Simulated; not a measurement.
The reference is Ta in the bcc (W type) structure (space group Im-3m, No. 229; a = 3.282 Å; relaxed with 0.1 eV smearing). Axes: x, y, z lie along the cube axes.

The values are results of PBEsol, no spin-orbit coupling, not measurements.

Strains are applied to the cell and any free atomic positions relax.

One change was made to it. Results:

The energy rises by 15 meV/atom; the shortest interatomic distance falls by 0.0532 bohr to 5.318 bohr.

Task: Which change produced these results?
A) uniaxial strain ε_zz = −2.00 %
B) uniaxial strain ε_zz = −0.50 %
C) uniaxial strain ε_zz = −1.00 %
D) uniaxial strain ε_zz = +0.50 %
E) uniaxial strain ε_zz = −3.00 %

Result: E, uniaxial strain ε_zz = −3.00 %. For comparison, the energy relative to the base in the other runs: uniaxial strain ε_zz = −1.00 % gives +1.6 meV/atom; uniaxial strain ε_zz = +0.50 % gives +0.4 meV/atom; uniaxial strain ε_zz = −2.00 % gives +6.5 meV/atom; uniaxial strain ε_zz = −0.50 % gives +0.4 meV/atom.

Stability against distortions was not tested. All final runs are without spin polarisation.
